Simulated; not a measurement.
The parent structure is GaP in the zinc blende structure (space group F-43m, No. 216; a = 5.506 Å). Axes: x, y, z lie along the cube axes.

Calculations: PBE, scalar-relativistic without spin-orbit coupling.

Modification: uniaxial strain ε_zz = +3.00 %, all other strain components held at zero, atoms relaxed at fixed cell.

Question: Predict the stress tensor and what it implies for the stiffness.

Answer: Stress of the strained cell less that of the base (GPa, compression positive):
```
  -1.39    0.00    0.00
   0.00   -1.39    0.00
   0.00    0.00   -3.63
```

Then −Δσ_ii/ε with ε = 0.0300 gives secant stiffness values (nonlinear terms included at this strain): C33 ≈ 121 GPa, C13 ≈ 46 GPa and C23 ≈ 46 GPa.

As a check, the harmonic strain energy −½ V₀ Δσ:ε is 7.1 meV/atom; the computed energy rise is 7.1 meV/atom.

Whether these cells are dynamically stable was not tested.
